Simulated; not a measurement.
Output of an unnamed-code run (abridged):

```
WARN the atoms were moved onto the symmetric positions of the space group found under crystal.symmetry.tolerance 1.0e-5 (fractional …
WARN basis.ecutwfc = 420 eV, the default
WARN dft: RAYON_NUM_THREADS=1 ignored (pool sized by the plan → 1); use --threads N
Pseudopotentials: kind: paw
Pseudopotential: Cd, paw, valence charge 20
Pseudopotential: Ge, paw, valence charge 14
Pseudopotential: As, paw, valence charge 15
Crystal: 8 atoms, lattice volume = 210.340 Å³
Basis set: ecut = 420 eV, 4091 PW (Γ), exchange–correlation on 96×96×96 points (8 copies of the dense FFT grid, shifted against one another)
Bands: 77, of which v1, the nominal top of the filled ones, is band 64 counted from 1 (63 counted from 0)
Symmetry: 8 space group operations
Space group: I-42d (ITA 122), of the structure as read, at distance tolerance 5.9e-5 Å
k-points: 18 of 125 (time reversal used)
PAW frozen core: Cd, regenerated for the run's functional, and the local potential with it
PAW frozen core: Ge, regenerated for the run's functional, and the local potential with it
PAW frozen core: As, regenerated for the run's functional, and the local potential with it
Initial density: superposition of atomic densities (chi_scale 0.1, normalization cell, long waves kept (reshape's long-wave potential 0.03 eV rms))
Initial wavefunctions: pseudopotential atomic-orbital guess
Eigensolver: davidson
Functional: x = pbesol(κ = 0.804, μ = 0.12345679012345678), c = pbesol(β = 0.046)
SCF iter   1: F=—  HF=-44128.357175 eV  |F-HF|=—  |Δ(HF+E_count)|=         —  Δρ=3.31e-2  dr2=2.42e0  ethr=3.10e-3  ⟨swp⟩=6.0  Hψ=4742  notcnv=0  defer=6
all-band conjugate gradients solve this SCF's bands
preconditioner: auto → Resta (q_TF=auto, 2.512 Å⁻¹)
SCF iter   2: F=—  HF=-44127.816553 eV  |F-HF|=—  |Δ(HF+E_count)|=   5.41e-1  S|Δr|=    0.00e0  Δρ=1.65e-2  dr2=4.89e-1  ethr=1.89e-3  ⟨swp⟩=2.8  Hψ=2117  notcnv=0  defer=129
SCF iter   3: F=—  HF=-44127.734657 eV  |F-HF|=—  |Δ(HF+E_count)|=   8.19e-2  S|Δr|=    0.00e0  Δρ=5.41e-3  dr2=6.09e-2  ethr=3.82e-4  ⟨swp⟩=2.7  Hψ=2215  notcnv=0  defer=129
SCF iter   4: F=—  HF=-44127.726524 eV  |F-HF|=—  |Δ(HF+E_count)|=   8.13e-3  S|Δr|=    0.00e0  Δρ=1.10e-3  dr2=4.15e-3  ethr=4.76e-5  ⟨swp⟩=2.0  Hψ=2064  notcnv=0  defer=129
SCF iter   5: F=—  HF=-44127.727254 eV  |F-HF|=—  |Δ(HF+E_count)|=   7.30e-4  S|Δr|=    0.00e0  Δρ=4.87e-4  dr2=6.16e-4  ethr=3.24e-6  ⟨swp⟩=2.0  Hψ=2539  notcnv=0  defer=129
SCF iter   6: F=—  HF=-44127.727495 eV  |F-HF|=—  |Δ(HF+E_count)|=   2.41e-4  S|Δr|=    0.00e0  Δρ=2.10e-4  dr2=1.25e-4  ethr=4.81e-7  ⟨swp⟩=2.0  Hψ=2265  notcnv=0  defer=129
SCF iter   7: F=—  HF=-44127.727614 eV  |F-HF|=—  |Δ(HF+E_count)|=   1.19e-4  S|Δr|=    0.00e0  Δρ=4.61e-5  dr2=5.24e-6  ethr=9.76e-8  ⟨swp⟩=2.0  Hψ=1905  notcnv=0  defer=129
SCF iter   8: F=—  HF=-44127.727599 eV  |F-HF|=—  |Δ(HF+E_count)|=   1.49e-5  S|Δr|=    0.00e0  Δρ=1.47e-5  dr2=6.20e-7  ethr=4.09e-9  ⟨swp⟩=2.0  Hψ=2273  notcnv=0  defer=129
SCF iter   9: F=-44127.727598 eV  HF=-44127.727598 eV  |F-HF|=1.48e-7  |Δ(HF+E_count)|=   7.63e-7  S|Δr|=    0.00e0  Δρ=6.95e-6  dr2=8.20e-8  ethr=7.81e-11  ⟨swp⟩=11.1  Hψ=6704  notcnv=0
SCF 1 converged in 9 iterations: F = -44127.727598 eV  dr2 = 8.20e-8
SCF converged after 9 iterations
Stability not checked (fill_not_monotonic)
Free energy (F): -44127.727598 eV
Harris-Foulkes:  -44127.727598 eV  (|F-HF|=1.48e-7)
Internal energy: -44127.728314 eV  (E = F + TS)
E sigma→0 (E₀):  -44127.727777 eV
Entropy (-TS):   0.000716 eV (0.090 meV/atom)
Fermi energy:    7.548092 eV
Step filling:    the computed levels leave a gap of 0.2115 eV = 2.1 smearing widths
--- Per-component energies (eV) ---
  E_band       = -2427.731013
  E_kinetic    = 1450.729897
  E_local      = -20990.074464  (includes V_loc(G=0)·N_el)
  E_nonlocal   = -884.495351
  E_hartree    = 10477.961701
  E_xc         = -729.744874
  E_vxc        = -812.186664  (∫ρ·V_xc dr)
  E_paw        = -19887.417773  (= ΣΔE_a)
  E_vpaw       = -2147.631901  (= ΣTr[D̂ρ^β])
  E_aug_tail   = 0.000666  (compensation charges beyond the density's cutoff)
  E_ewald      = -13571.073634
  E_core_change = 6.385518  (= ΣΔE_core)
  E_smearing   = 0.000716  (= −TS)
  E_closure    = -0.000000  (closes the sum)
  Σ components = -44127.727598   (vs F -44127.727598, Δ=0.00e0)
--- Forces (eV/Å), atoms counted from 1 ---
  atom   1  Cd    -0.00000000    -0.00000000     0.00000000
  atom   2  Cd    -0.00000000     0.00000000     0.00000000
  atom   3  Ge    -0.00000000     0.00000000     0.00000000
  atom   4  Ge     0.00000000     0.00000000     0.00000000
  atom   5  As     0.13587989    -0.00000000    -0.00000000
  atom   6  As     0.00000000    -0.13587989     0.00000000
  atom   7  As    -0.13587989    -0.00000000    -0.00000000
  atom   8  As     0.00000000     0.13587989    -0.00000000
  max |Σ_I F_I| component: 2.72e-17 eV/Å
--- Stress (GPa, compression-positive) ---
       -2.786859      -0.000000       0.000000
       -0.000000      -2.786859      -0.000000
        0.000000       0.000000      -2.627580
  P = ⅓ Tr σ = -2.7338 GPa (-27.338 kbar)
  The stress holds the Pulay correction. Without it, at fixed plane waves, as pw.x and ABINIT print it: P = -2.7583 GPa
--- Band table (eV; the first three rows and the last of 18) ---
  k-point 0: bands = ["-94.4942", "-94.4942", "-55.5954", "-55.5952", "-55.5680", "-55.5680", "-55.5678", "-55.5678", "-27.6882", "-27.6880", "-27.6880", "-27.6880", "-27.6871", "-27.6867", "-27.6862", "-27.6862", "-27.6258", "-27.6254", "-27.6253", [...]
  k-point 1: bands = ["-94.4942", "-94.4942", "-55.5954", "-55.5952", "-55.5679", "-55.5679", "-55.5679", "-55.5679", "-27.6882", "-27.6880", "-27.6880", "-27.6880", "-27.6870", "-27.6867", "-27.6863", "-27.6863", "-27.6257", "-27.6254", "-27.6253", [...]
  k-point 2: bands = ["-94.4942", "-94.4942", "-55.5953", "-55.5953", "-55.5679", "-55.5679", "-55.5679", "-55.5679", "-27.6882", "-27.6881", "-27.6880", "-27.6880", "-27.6867", "-27.6865", "-27.6865", "-27.6864", "-27.6256", "-27.6254", "-27.6254", [...]
  k-point 17: bands = ["-94.4942", "-94.4942", "-55.5953", "-55.5953", "-55.5680", "-55.5680", "-55.5678", "-55.5678", "-27.6883", "-27.6883", "-27.6880", "-27.6880", "-27.6867", "-27.6867", "-27.6863", "-27.6863", "-27.6256", "-27.6256", [...]
```

The structure:

```
CELL_PARAMETERS angstrom
     -3.02743     3.02743     5.73736
      3.02743    -3.02743     5.73736
      3.02743     3.02743    -5.73736
ATOMIC_POSITIONS crystal
  Cd 0.25000 0.75000 0.50000
  Cd 0.50000 0.50000 0.00000
  Ge 0.00000 0.00000 0.00000
  Ge 0.75000 0.25000 0.50000
  As 0.87500 0.34622 0.97122
  As 0.65378 0.62500 0.52878
  As 0.37500 0.90378 0.02878
  As 0.09622 0.12500 0.47122
```

Q: Write an input that gives this output.

A: Other spellings and defaults could give the same log, and not every line can be read from it. The input that was run (DFT, PBEsol, plane waves, PAW files made with PBE):

Unnamed-code input:
```yaml
# CdGeAs2
crystal:
  lattice:
    - [-3.027431, 3.027431, 5.737364]
    - [3.027431, -3.027431, 5.737364]
    - [3.027431, 3.027431, -5.737364]
  atoms:
    - { symbol: Cd, position_ang: [3.027431, 0.000000, 2.868682] }
    - { symbol: Cd, position_ang: [0.000000, 0.000000, 5.737364] }
    - { symbol: Ge, position_ang: [0.000000, 0.000000, 0.000000] }
    - { symbol: Ge, position_ang: [0.000000, 3.027431, 2.868682] }
    - { symbol: As, position_ang: [1.339457, 4.541146, 1.434341] }
    - { symbol: As, position_ang: [1.513715, 1.687974, 4.303023] }
    - { symbol: As, position_ang: [1.687974, -1.513715, 7.171705] }
    - { symbol: As, position_ang: [1.513715, 1.339457, -1.434341] }
kpoints:
  mp_grid:
    grid: [5, 5, 5]
hamiltonian:
  xc: pbesol
  pseudopotentials:
    paw: { folder: ./paw }
    kind: paw
scf:
  occupations:
    method: methfessel_paxton
    width: 0.1
output:
  forces: true
  eigenvalues: true
  stress: true
```

The starting cell comes from a database of computed structures (which also holds hypothetical and non-ambient phases and stackings), without a prior relaxation at this level. Its lattice was rescaled by a random factor within 2.5 % of one. The unnamed code's pressure includes its estimate of the finite-basis (Pulay) stress. The gap in the log is only that between the levels on this k-mesh; mesh or smearing make it unsure as the crystal's band gap.

The unnamed code is a first-principles code.
